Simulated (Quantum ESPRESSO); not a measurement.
**Worked example: self-consistent single point of AgAu₃ (I4/mmm, 4 atoms in the cell) in Quantum ESPRESSO**

Method: PBEsol, GBRV 1.5 ultrasoft (PBESOL) pseudopotentials (plane waves; Quantum ESPRESSO).

Input as run:

```fortran
&CONTROL
  calculation = 'scf',
  prefix = 'scf',
  outdir = './work',
  pseudo_dir = './',
  tprnfor = .true.,
  tstress = .true.,
/
&SYSTEM
  ibrav = 0,
  nat = 4,
  ntyp = 2,
  ecutwfc = 40,
  ecutrho = 320,
  occupations = 'smearing',
  smearing = 'fermi-dirac',
  degauss = 0.0073499,
/
&ELECTRONS
  conv_thr = 1.0d-10,
/
ATOMIC_SPECIES
Ag   107.8682  ag_pbesol_v1.4.uspp.F.UPF
Au   196.9666  au_pbesol_v1.uspp.F.UPF
ATOMIC_POSITIONS {angstrom}
Ag    0.0000000000    0.0000000000    0.0000000000
Au    0.0000000000    2.0524800000    2.0771975000
Au    2.0524800000    0.0000000000    2.0771975000
Au    0.0000000000    0.0000000000    4.1543950000
K_POINTS {automatic}
9 9 9  0 0 0
CELL_PARAMETERS {angstrom}
  -2.0524800000     2.0524800000     4.1543950000
   2.0524800000    -2.0524800000     4.1543950000
   2.0524800000     2.0524800000    -4.1543950000
```

Output (repeated stretches shortened):

```
     Message from routine setup:
     using ibrav=0 with symmetry is DISCOURAGED, use correct ibrav instead
     G-vector sticks info
     --------------------
     sticks:   dense  smooth     PW     G-vecs:    dense   smooth      PW
     Sum        2195    1101    345                45661    16199    2865

     bravais-lattice index     =            0
     lattice parameter (alat)  =       9.5771  a.u.
     unit-cell volume          =     472.4134 (a.u.)^3
     number of atoms/cell      =            4
     number of atomic types    =            2
     number of electrons       =        52.00
     number of Kohn-Sham states=           31
     kinetic-energy cutoff     =      40.0000  Ry
     charge density cutoff     =     320.0000  Ry
     scf convergence threshold =      1.0E-10
     mixing beta               =       0.7000
     number of iterations used =            8  plain     mixing
     Exchange-correlation= SLA  PW   PSX  PSC
                           (   1   4  10   8   0   0   0)

     crystal axes: (cart. coord. in units of alat)
               a(1) = (  -0.404990   0.404990   0.819735 )
               a(2) = (   0.404990  -0.404990   0.819735 )
               a(3) = (   0.404990   0.404990  -0.819735 )

     reciprocal axes: (cart. coord. in units 2 pi/alat)
               b(1) = (  0.000000  1.234597  0.609953 )
               b(2) = (  1.234597  0.000000  0.609953 )
               b(3) = (  1.234597  1.234597  0.000000 )

     ./ag_pbesol_v1.4.uspp.F.UPF
     Pseudo is Ultrasoft + core correction, Zval = 19.0
     Using radial grid of  887 points,  6 beta functions with:
     Q(r) pseudized with  6 coefficients,  rinner =    1.300   1.300   1.300
                                                       1.300   1.300

     ./au_pbesol_v1.uspp.F.UPF
     Pseudo is Ultrasoft + core correction, Zval = 11.0
     Using radial grid of  985 points,  7 beta functions with:
     Q(r) pseudized with  6 coefficients,  rinner =    1.900   1.900   1.900
                                                       1.900   1.900   1.900
                                                       1.900

     atomic species   valence    mass     pseudopotential
     Ag               19.00   107.86820     Ag( 1.00)
     Au               11.00   196.96660     Au( 1.00)

     16 Sym. Ops., with inversion, found

   Cartesian axes

     site n.     atom                  positions (alat units)
         1        Ag     tau(   1) = (   0.0000000   0.0000000   0.0000000  )
         2        Au     tau(   2) = (   0.0000000   0.4049904   0.4098675  )
         3        Au     tau(   3) = (   0.4049904   0.0000000   0.4098675  )
         4        Au     tau(   4) = (   0.0000000   0.0000000   0.8197351  )

     number of k points=    75  Fermi-Dirac smearing, width (Ry)=  0.0073
                       cart. coord. in units 2pi/alat
        k(    1) = (   0.0000000   0.0000000   0.0000000), wk =   0.0027435
        k(    2) = (   0.1371775   0.1371775   0.0000000), wk =   0.0109739
        k(    3) = (   0.2743550   0.2743550   0.0000000), wk =   0.0109739
   [... 72 lines left out ...]

     Dense  grid:    45661 G-vectors     FFT dimensions: (  60,  60,  60)

     Smooth grid:    16199 G-vectors     FFT dimensions: (  40,  40,  40)

     Initial potential from superposition of free atoms

     starting charge      51.4996, renormalised to      52.0000

     Self-consistent Calculation

     iteration #  1     ecut=    40.00 Ry     beta= 0.70
     Davidson diagonalization with overlap
     ethr =  1.00E-02,  avg # of iterations =  2.3

     total energy              =    -639.49658787 Ry
     estimated scf accuracy    <       0.70616711 Ry

     iteration #  2     ecut=    40.00 Ry     beta= 0.70
     Davidson diagonalization with overlap
     ethr =  1.36E-03,  avg # of iterations =  2.3

     total energy              =    -639.71218970 Ry
     estimated scf accuracy    <       0.49880460 Ry

     iteration #  3     ecut=    40.00 Ry     beta= 0.70
     Davidson diagonalization with overlap
     ethr =  9.59E-04,  avg # of iterations =  2.0

     total energy              =    -639.80423790 Ry
     estimated scf accuracy    <       0.02111634 Ry

   [... 6 blocks of this kind left out ...]

     iteration # 10     ecut=    40.00 Ry     beta= 0.70
     Davidson diagonalization with overlap
     ethr =  7.41E-12,  avg # of iterations =  4.0

     total energy              =    -639.81128474 Ry
     estimated scf accuracy    <          1.1E-10 Ry

     iteration # 11     ecut=    40.00 Ry     beta= 0.70
     Davidson diagonalization with overlap
     ethr =  2.10E-13,  avg # of iterations =  3.0

     End of self-consistent calculation

          k = 0.0000 0.0000 0.0000 (  2039 PWs)   bands (ev):

   -76.4680 -39.9739 -39.9739 -39.9677   6.0700   8.5974   8.8547   9.4963
     9.6062  10.2991  10.2991  10.3070  10.3070  10.6281  10.7285  10.7285
    11.7077  12.0297  12.0430  12.1126  13.0675  13.1456  13.3516  13.3516
    13.6566  16.2961  20.0011  20.0134  21.1001  21.1001  21.5777

          k = 0.1372 0.1372 0.0000 (  2025 PWs)   bands (ev):

   -76.4680 -39.9739 -39.9737 -39.9676   6.3422   8.7512   9.0156   9.6383
     9.7278  10.0439  10.0631  10.4448  10.4750  10.6344  10.7364  10.8045
    11.7082  11.9561  12.0403  12.1274  12.7073  12.8829  12.9707  13.2258
    13.4243  17.2154  18.7613  19.3169  20.0312  20.2217  21.0501

   [... 73 blocks of this kind left out ...]

     the Fermi energy is    15.1803 ev

!    total energy              =    -639.81128474 Ry
     estimated scf accuracy    <          1.1E-12 Ry
     smearing contrib. (-TS)   =      -0.00240407 Ry
     internal energy E=F+TS    =    -639.80888067 Ry

     The total energy is F=E-TS. E is the sum of the following terms:
     one-electron contribution =    -125.20644845 Ry
     hartree contribution      =     112.02071710 Ry
     xc contribution           =    -214.54671986 Ry
     ewald contribution        =    -412.07642946 Ry

     convergence has been achieved in  11 iterations

     Forces acting on atoms (cartesian axes, Ry/au):

     atom    1 type  1   force =     0.00000000    0.00000000    0.00000000
   [... zero for the other atoms too ...]

     Total force =     0.000000     Total SCF correction =     0.000000

          total   stress  (Ry/bohr**3)                   (kbar)     P=      -58.58
  -0.00039467   0.00000000   0.00000000          -58.06        0.00        0.00
   0.00000000  -0.00039467   0.00000000            0.00      -58.06        0.00
   0.00000000   0.00000000  -0.00040535            0.00        0.00      -59.63

   JOB DONE.
```

The run converged in 11 iterations.

The starting cell comes from a database of computed structures (which also holds hypothetical and non-ambient phases and stackings), without a prior relaxation at this level. With a pressure of about -6 GPa the cell is away from its equilibrium volume at this level.

Cost on one core of a shared machine: roughly 2 min.
